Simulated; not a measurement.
Start from BP in the zinc blende structure (space group F-43m, No. 216; a = 4.5483 Å). Axes: x, y, z lie along the cube axes.

All numbers come from plane-wave PAW DFT at the PBE level (unnamed code 420 eV), scalar-relativistic without spin-orbit coupling, earlier PAW set.

Now apply this change: uniaxial strain ε_zz = −1.31 %, all other strain components held at zero, atoms relaxed at fixed cell.

Question: Predict the stress tensor and what it implies for the stiffness.

Answer: Stress of the strained cell less that of the base (GPa, compression positive):
```
   1.03    0.00    0.00
   0.00    1.03    0.00
   0.00    0.00    4.51
```

Then −Δσ_ii/ε with ε = -0.0131 gives secant stiffness values (nonlinear terms included at this strain): C33 ≈ 344 GPa, C13 ≈ 78 GPa and C23 ≈ 78 GPa.

No phonon test of stability was made.
